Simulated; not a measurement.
Start from Sb₂Te₃ in the Bi2Te3 type structure (space group R-3m, No. 166; a = 4.286 Å, c = 30.930 Å (hexagonal axes)).

The other end (x = 1) is Bi$_{2}$Te$_{3}$ (space group R-3m, No. 166): 35.00 Å³/atom, gap 0.68 eV.

The values are results of r2SCAN+rVV10, scalar-relativistic without spin-orbit coupling, not measurements.

For the base:

| Item | Result |
|---|---|
| Band gap | 0.27 eV |
| Gap character | direct at Γ |

Now apply this change: a fraction x = 0.75 of the Sb sites is given to Bi, ordered in a cell of 10 atoms (starting symmetry Cm) and fully relaxed.

Tabulated Pauling electronegativity and covalent radius: Sb 2.05, 1.39 Å; Bi 2.02, 1.48 Å.

Starting cell:

```yaml
crystal:
  lattice:
    - [-4.35638, 0.00000, 0.00000]
    - [0.00000, -7.54548, 0.00000]
    - [2.17819, 1.25758, 10.47958]
  atoms:
    - { symbol: Bi, position: [0.59588, 0.19863, 0.19175] }
    - { symbol: Bi, position: [0.09588, 0.69863, 0.19175] }
    - { symbol: Sb, position: [0.90412, 0.30137, 0.80825] }
    - { symbol: Bi, position: [0.40412, 0.80137, 0.80825] }
    - { symbol: Te, position: [0.00000, 0.00000, 0.00000] }
    - { symbol: Te, position: [0.50000, 0.50000, 0.00000] }
    - { symbol: Te, position: [0.32182, 0.10727, 0.64364] }
    - { symbol: Te, position: [0.82182, 0.60727, 0.64364] }
    - { symbol: Te, position: [0.17818, 0.39273, 0.35636] }
    - { symbol: Te, position: [0.67818, 0.89273, 0.35636] }
```

Estimate the effect on the band gap and gap character.

The band gap rises by 0.29 eV, from 0.27 eV to 0.56 eV; the gap character (in this cell's own zone, which can be folded) remains direct at Γ.

These are small ordered cells, not random alloys; other orderings at the same x differ. Spin-orbit coupling, left out here, inverts the band edges at Γ in both Sb₂Te₃ and Bi₂Te₃, so these gaps and their trend are not those of the real materials. Whether these cells are dynamically stable was not tested. Labels are those of the standard path for the cell's own space group.
